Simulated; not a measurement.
Consider a (001) superlattice of 4 unit cells of CsPbBr3 and 4 of CsSnBr3 (both in the cubic perovskite type), in-plane lattice that of CsPbBr3; the cell holds Cs8Br24Pb4Sn4 (CsPbBr3 and CsSnBr3 held in this type, which need not be the stable form; untilted and non-polar, as the cell's symmetry holds it, where a distortion can lie lower). Offsets are the edge of CsSnBr3 less that of CsPbBr3.

Values marked by level come from PBE (plane waves to 420 eV, PAW); HSE06 (plane waves to 420 eV, PAW). Geometries and values that name no level are of the first. Spin–orbit coupling is left out; it strongly lowers the Pb 6p conduction edge of CsPbBr3, and the Sn 5p edge of CsSnBr3 much less, so it can change the sign of the conduction offset and the type of alignment. Gaps, offsets and alignments here hold only without it. Its k-point mesh 5×5×1, Fermi–Dirac width 0.01 eV. HSE06 ran on meshes of its own (4×4×4); its edges and gaps are taken over the mesh and over extra points off it, mostly where PBE has its edges.

Task: Predict its period, gap and band alignment.

Result: 
- period: 47.36 Å
- in-plane lattice vector: 6.000 Å
- strain of bulk CsSnBr3 held on this lattice, in plane and along the normal: +1.87 %, then -0.51 %
- PBE gap of the superlattice over the mesh and listed points off it: 0.94 eV
- valence offset, CsSnBr3 less CsPbBr3 (PBE): +0.79 eV
- conduction offset, CsSnBr3 less CsPbBr3 (PBE): -0.25 eV
- alignment (PBE): type I (straddling)
- valence offset, CsSnBr3 less CsPbBr3 (HSE06 edges on the PBE line-up): +0.92 eV
- conduction offset, CsSnBr3 less CsPbBr3 (HSE06 edges on the PBE line-up): -0.27 eV
- alignment (HSE06 edges on the PBE line-up): type I (straddling)
